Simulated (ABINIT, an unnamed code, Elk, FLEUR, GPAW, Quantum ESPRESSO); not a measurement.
# One structure in several programs: Be2C (Fm-3m, 3 atoms in the cell)

Self-consistent single point.

```xyz
3
Lattice="0.0000 2.1700 2.1700 2.1700 0.0000 2.1700 2.1700 2.1700 0.0000" Properties=species:S:1:pos:R:3 pbc="T T T"
Be     1.0850     1.0850     1.0850
Be     3.2550     3.2550     3.2550
C      0.0000     0.0000     0.0000
```

Shared settings, as the unnamed code writes them: kpoints.mp_grid.grid = 5 5 5; scf.occupations.method = fermi_dirac; scf.occupations.width = 0.05 eV. Potentials and cutoffs stand in the table.

```json
[
 {"code": "Quantum ESPRESSO", "model": "PBE, GBRV 1.5 ultrasoft (PBE) pseudopotentials", "gap on the mesh (eV)": "1.628", "cutoff": "40 Ry"},
 {"code": "FLEUR", "model": "PBE, all-electron FLAPW (FLEUR), scalar-relativistic valence", "gap on the mesh (eV)": "1.639", "cutoff": "Kmax 3.6 1/bohr"},
 {"code": "GPAW", "model": "PBE, GPAW PAW datasets PBE (gpaw-data 1.0.1)", "gap on the mesh (eV)": "1.615", "cutoff": "950 eV"},
 {"code": "Elk", "model": "PBE, all-electron FP-LAPW, Elk's shipped species files, APW+lo basis with extra local orbitals", "gap on the mesh (eV)": "1.624", "cutoff": "rgkmax 7.5"},
 {"code": "ABINIT", "model": "PBE, norm-conserving pseudopotentials (PseudoDojo nc-sr-05 PBE standard)", "gap on the mesh (eV)": "1.631", "cutoff": "44 Ha"},
 {"code": "unnamed code", "model": "PBE, default PAW files", "gap on the mesh (eV)": "1.624", "cutoff": "default"}
]
```

Gaps are read on the mesh. Another mesh or the band path gives a smaller gap, so these values are not converged in the mesh.

The spread over the programs that give each value: gap on the mesh within 0.024 eV.

FLEUR and Elk treat all electrons, but the usual bases taken here (sphere radii, linearisation, local orbitals, empty states) were not tested for convergence, so the values are no reference for the others. 

On the base mesh (7 7 7) the same programs gave: the unnamed code pressure -1.88 GPa, gap on the mesh 1.403 eV; Quantum ESPRESSO pressure -1.68 GPa, gap on the mesh 1.406 eV; ABINIT pressure -0.77 GPa, gap on the mesh 1.409 eV; GPAW gap on the mesh 1.394 eV; Elk gap on the mesh 1.403 eV; FLEUR gap on the mesh 1.417 eV.

The values differ from the base mesh's, so the mesh still matters here: the table compares the programs at equal settings.

The starting cell has typed, rounded lattice constants, without a prior relaxation at this level.

Left out of this page: CP2K and SIESTA (unsound by tests on forces, stress, charge or solver warnings).

Keys are those of the unnamed code.
